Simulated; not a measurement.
Run on NbAgSe₂O₇ (P1, 22 atoms in the cell): relaxation of the atoms.

Level of theory: PBEsol, default PAW files made with PBE (plane waves).

The input file:

Input:
```yaml
crystal:
  lattice:
    - [5.52814600, -3.98366000, 0.00000000]
    - [5.52814600, 3.98366000, 0.00000000]
    - [0.00000000, 0.00000000, 7.52866800]
  atoms:
    - { symbol: Ag, position: [0.49248500, 0.50930800, -0.00815600] }
    - { symbol: Ag, position: [0.51640900, 0.48680600, 0.49506700] }
    - { symbol: Nb, position: [0.00289800, 0.01052000, 0.49363600] }
    - { symbol: Nb, position: [0.00216100, -0.01843900, -0.00897900] }
    - { symbol: Se, position: [0.52457900, 0.05689800, 0.25197200] }
    - { symbol: Se, position: [0.45032000, 0.95759200, 0.76596800] }
    - { symbol: Se, position: [0.06503300, 0.52623200, 0.75108900] }
    - { symbol: Se, position: [0.93977900, 0.47500400, 0.24350700] }
    - { symbol: O, position: [0.39956800, 0.30312900, 0.23841200] }
    - { symbol: O, position: [0.60293200, 0.69146400, 0.74877000] }
    - { symbol: O, position: [0.31534200, 0.40366700, 0.74916000] }
    - { symbol: O, position: [0.68230800, 0.60433300, 0.23967000] }
    - { symbol: O, position: [0.71215500, 0.04031000, 0.44386900] }
    - { symbol: O, position: [0.30259800, 0.95168100, 0.93629200] }
    - { symbol: O, position: [0.03307600, 0.70179700, 0.57274500] }
    - { symbol: O, position: [0.96129400, 0.29777900, 0.07333200] }
    - { symbol: O, position: [0.30415400, 0.96917300, 0.56399500] }
    - { symbol: O, position: [0.69867800, 0.03237500, 0.07130900] }
    - { symbol: O, position: [0.96080200, 0.30547400, 0.43341500] }
    - { symbol: O, position: [0.03415600, 0.69985000, 0.94194300] }
    - { symbol: O, position: [0.91903300, 0.08685400, 0.74587100] }
    - { symbol: O, position: [0.08023900, 0.90819300, 0.25711400] }
basis:
  ecutwfc: 420.0
kpoints:
  mp_grid: { grid: [3, 3, 3], shift: [0.5, 0.5, 0.5] }
hamiltonian:
  xc: pbesol
  pseudopotentials: { kind: paw }
scf:
  occupations: { method: methfessel_paxton, width: 0.05 }
  convergence: { dr2_threshold: 1.0e-03 eV }
relax:
  f_tol: 0.03
output:
  forces: true
  eigenvalues: true
  stress: true
```

The program printed (abridged):

```
   [... SCF lines of the steps left out ...]
relax step   1: F+E_penalty+E_count = -53575.71659783 eV  Δ(F+E_penalty+E_count) = +0.000e0 eV  max|allowed force component| = 3.838e0 eV/Å  Δτ_max = 0.0000 Å  (5 SCF iters, accepted)
relax step   2: F+E_penalty+E_count = -53576.74806226 eV  Δ(F+E_penalty+E_count) = -1.031e0 eV  max|allowed force component| = 1.470e0 eV/Å  Δτ_max = 0.1932 Å  (6 SCF iters, accepted)
relax step   3: F+E_penalty+E_count = -53576.89591352 eV  Δ(F+E_penalty+E_count) = -1.479e-1 eV  max|allowed force component| = 6.167e-1 eV/Å  Δτ_max = 0.0476 Å  (4 SCF iters, accepted)
   [... lines left out ...]
relax step   5: F+E_penalty+E_count = -53577.03330154 eV  Δ(F+E_penalty+E_count) = -2.098e-2 eV  max|allowed force component| = 2.179e-1 eV/Å  Δτ_max = 0.1399 Å  (5 SCF iters, accepted)
relax step   6: F+E_penalty+E_count = -53577.07505410 eV  Δ(F+E_penalty+E_count) = -4.175e-2 eV  max|allowed force component| = 1.166e-1 eV/Å  Δτ_max = 0.0861 Å  (5 SCF iters, accepted)
relax step   7: F+E_penalty+E_count = -53577.08060324 eV  Δ(F+E_penalty+E_count) = -5.549e-3 eV  max|allowed force component| = 2.122e-2 eV/Å  Δτ_max = 0.0346 Å  (4 SCF iters, accepted)
solved again in the potential of the output density, both published band edges hold within their bars, but not every published eigenvalue does …
Stability not checked (fill_not_monotonic)
Free energy (F): -53577.080603 eV
Internal energy: -53577.080603 eV  (E = F + TS)
E sigma→0 (E₀):  -53577.080603 eV
Fermi energy:    7.715452 eV
--- Forces (eV/Å), atoms counted from 1 ---
  atom   1  Ag     0.00285124    -0.00252677    -0.00927142
  atom   2  Ag    -0.00495703    -0.00047248    -0.00603627
   [... lines left out ...]
    - { symbol: O, position: [0.9637477547687827, 0.2911192972237339, 0.43424378088943727] }
    - { symbol: O, position: [0.03648990667608132, 0.7089774675973585, 0.9340804402191942] }
    - { symbol: O, position: [0.9227685131059111, 0.07792898209902238, 0.7490647779775939] }
    - { symbol: O, position: [0.07716571233270847, 0.9221799514979196, 0.2490070072100958] }
```

The run converged. 

Summary of the result:
* **Free energy E − TS (on the zero of these files)**: -53577.0806 eV
* **Top of the valence band (on the code's own zero)**: 6.81 eV
* **Gap on the k-point mesh**: 1.82 eV
* **Pressure**: -2.26 GPa
* **Largest force (vector length)**: 0.024 eV/Å
* **Relaxation steps**: 7

The starting cell comes from a database of published, mostly measured structures (it also holds non-ambient and calculated ones), without a prior relaxation at this level. Its lattice was rescaled by a random factor within 2.5 % of one. For this run, on top of that: atoms moved at random. The program's pressure includes its estimate of the finite-basis (Pulay) stress. Without the estimate this run gives -2.81 GPa. The shifted mesh does not hold Γ, so a gap read on it misses any band edge there.

Cost on one core of a shared machine: roughly 6 min.
